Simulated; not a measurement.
Consider a 32-atom cell of (Zn,Cd,Mg)Se started in the zinc blende structure, site fractions Zn 0.062, Cd 0.500, Mg 0.438, short-range order -0.01 among the nearest mixed sites of the first mixed sublattice (0 is random, a negative value favours unlike neighbours), space group C2 at the end. Its start:

```yaml
crystal:
  lattice:
    - [-6.09693, 6.09701, 6.09703]
    - [6.09705, -6.09701, 6.09715]
    - [6.09693, 6.09701, -6.09703]
  atoms:
    - { symbol: Cd, position: [0.99270, 0.25000, 0.74270] }
    - { symbol: Mg, position: [0.99288, 0.49385, 0.49382] }
    - { symbol: Mg, position: [0.00190, 0.75000, 0.25190] }
    - { symbol: Cd, position: [0.25662, 0.00421, 0.75054] }
    - { symbol: Cd, position: [0.00279, 0.00159, 0.00626] }
    - { symbol: Mg, position: [0.24915, 0.24747, 0.49831] }
    - { symbol: Cd, position: [0.24633, 0.49579, 0.25241] }
    - { symbol: Cd, position: [0.50258, 0.75000, 0.75258] }
    - { symbol: Cd, position: [0.25405, 0.76036, 0.00637] }
    - { symbol: Mg, position: [0.49997, 0.00615, 0.49903] }
    - { symbol: Zn, position: [0.50330, 0.25000, 0.25330] }
    - { symbol: Mg, position: [0.74849, 0.49603, 0.74547] }
    - { symbol: Cd, position: [0.50467, 0.49841, 0.00120] }
    - { symbol: Cd, position: [0.74600, 0.73964, 0.49369] }
    - { symbol: Mg, position: [0.74944, 0.00397, 0.25246] }
    - { symbol: Mg, position: [0.75085, 0.25253, 0.00169] }
    - { symbol: Se, position: [0.25041, 0.50128, 0.00035] }
    - { symbol: Se, position: [0.24060, 0.74098, 0.74102] }
    - { symbol: Se, position: [0.25018, 0.00019, 0.49402] }
    - { symbol: Se, position: [0.50669, 0.24989, 0.01588] }
    - { symbol: Se, position: [0.26600, 0.25011, 0.25681] }
    - { symbol: Se, position: [0.49981, 0.49227, 0.74326] }
    - { symbol: Se, position: [0.50003, 0.75902, 0.49962] }
    - { symbol: Se, position: [0.75099, 0.00773, 0.00754] }
    - { symbol: Se, position: [0.50668, 0.01501, 0.25647] }
    - { symbol: Se, position: [0.74245, 0.24983, 0.75104] }
    - { symbol: Se, position: [0.74146, 0.48499, 0.49166] }
    - { symbol: Se, position: [0.99149, 0.74135, 0.99872] }
    - { symbol: Se, position: [0.75737, 0.75865, 0.25014] }
    - { symbol: Se, position: [0.99907, 0.99872, 0.74914] }
    - { symbol: Se, position: [0.00121, 0.25017, 0.49262] }
    - { symbol: Se, position: [0.99384, 0.49981, 0.24999] }
```

The mixing enthalpy is taken against the end members in the zinc blende type (which need not be the stable form of CdSe and MgSe), relaxed in the same cell and mesh.

Calculation: PBE (plane waves to 420 eV, PAW). Spin–orbit coupling is left out; PBE gaps are too small against experiment. Its k-point mesh 3×3×3, Fermi–Dirac width 0.01 eV.

```
end member  weight  volume per atom (Å³)
----------  ------  --------------------
ZnSe         0.062                 23.56
CdSe         0.500                 29.73
MgSe         0.438                 27.00
```

Problem. Predict the alloy's volume, bond lengths, mixing enthalpy and gap.

Solution. The volume per atom comes out as 28.05 Å³, the Cd–Se bonds (within 1.22 times the sum of covalent radii) is 2.678 Å on average, from 2.669 to 2.688 (32) and the Mg–Se bonds (within 1.22 times the sum of covalent radii) is 2.599 Å on average, from 2.590 to 2.612 (28). The Se–Zn bonds (within 1.22 times the sum of covalent radii) is 2.508 Å on average, from 2.507 to 2.509 (4) and the mixing enthalpy per site of the mixed sublattice is 9 meV. The departure of the mean lattice parameter from Vegard's line comes out as under 0.15 %, inside the noise of the relaxations and the PBE gap over the mesh and listed points off it comes out as 1.32 eV.
